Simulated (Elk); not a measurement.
Worked example: self-consistent single point of Y₂Ge₃ (P-6m2, 5 atoms in the cell) in Elk.

Level of theory: PBEsol, all-electron FP-LAPW, Elk's shipped species files, default APW+lo basis (Elk).

The change in words: lattice scaled by 0.98. Reference geometry:
```yaml
crystal:
  lattice:
    - [4.39243, 0.00000, 0.00000]
    - [-2.19622, 3.80396, 0.00000]
    - [0.00000, 0.00000, 7.10729]
  atoms:
    - { symbol: Y, position: [0.00000, 0.00000, 0.72993] }
    - { symbol: Y, position: [0.00000, 0.00000, 0.27007] }
    - { symbol: Ge, position: [0.33333, 0.66667, 0.00000] }
    - { symbol: Ge, position: [0.66667, 0.33333, 0.50000] }
    - { symbol: Ge, position: [0.66667, 0.33333, 0.00000] }
```

Reference input (self-consistent single point, DFT, PBEsol, all-electron FP-LAPW, Elk's shipped species files, default APW+lo basis): xctype = 22; rgkmax = 7; stype = 3; swidth = 0.00367493 Ha; ngridk = 7 7 4; rmtscf = 0.94. This run's input differs from it in these lines:

```diff
@@ -19,5 +19,5 @@
 avec
-    8.3004897605   -0.0000000090    0.0000000000
-   -4.1502448724    7.1884350010    0.0000000000
-    0.0000000000    0.0000000000   13.4308315883
+    8.1344797183    0.0000003455    0.0000000000
+   -4.0672401583    7.0446659098    0.0000000000
+    0.0000000000    0.0000000000   13.1622145786
```

Output (repeated stretches shortened):

```
│ Self-consistent loop started │
│ Loop number : 1 │
 total energy                :     -13067.1474400
│ Loop number : 2 │
 total energy                :     -13067.2165566
RMS change in Kohn-Sham potential (target) :   0.1271342645     (  0.1000000000E-05)
Absolute change in total energy (target)   :   0.6911660025E-01 (  0.1000000000E-03)
│ Loop number : 3 │
 total energy                :     -13067.1052960
RMS change in Kohn-Sham potential (target) :   0.1261007339     (  0.1000000000E-05)
Absolute change in total energy (target)   :   0.9398143628E-01 (  0.1000000000E-03)
│ Loop number : 4 │
   [... lines left out ...]
Absolute change in total energy (target)   :   0.1661508939E-02 (  0.1000000000E-03)
│ Loop number : 13 │
 total energy                :     -13060.4889792
RMS change in Kohn-Sham potential (target) :   0.1871422742E-05 (  0.1000000000E-05)
Absolute change in total energy (target)   :   0.3881022640E-03 (  0.1000000000E-03)
│ Loop number : 14 │
 total energy                :     -13060.4890364
RMS change in Kohn-Sham potential (target) :   0.6507146472E-06 (  0.1000000000E-05)
Absolute change in total energy (target)   :   0.3986261800E-04 (  0.1000000000E-03)
Convergence targets achieved

│ Loop number : 15 │

Energies :
 Fermi                       :     0.267887932260
 total energy                :     -13060.4890746

Density of states at Fermi energy :    51.88304089
 (states/Hartree/unit cell)

Estimated indirect band gap :   0.4736490494E-02
 from k-point     10 to k-point     24
Estimated direct band gap   :   0.9831621364E-02
 at k-point      7

Charges :
 core                        :    110.0000000
 valence                     :    64.00000000
 interstitial                :    10.14819183
 muffin-tins (core leakage)
  species :    1 (Y)
   atom    1                 :    36.55573710     (  0.2527843310E-04)
   atom    2                 :    36.55573710     (  0.2527843310E-04)
  species :    2 (Ge)
   atom    1                 :    30.27775219     (  0.7742133286E-03)
   atom    2                 :    30.21117800     (  0.7672248363E-03)
   atom    3                 :    30.25140379     (  0.7721051035E-03)
 total in muffin-tins        :    163.8518082
 total calculated charge     :    173.9859441
 total charge                :    174.0000000
 error                       :   0.1405592467E-01

│ Self-consistent loop stopped │
```

The run converged in 15 iterations. The count includes the last loop, which Elk runs after its targets are met. Against the reference run the free energy goes down by 3.4 meV/atom.

The starting cell comes from a database of computed structures (which also holds hypothetical and non-ambient phases and stackings), without a prior relaxation at this level. For this run, on top of that: lattice scaled by 0.98. Values depend on the basis (sphere radii, cutoffs, local orbitals), which need not be converged. The log's line on a gap gives a spacing of levels on this mesh, which the program prints for metals too.
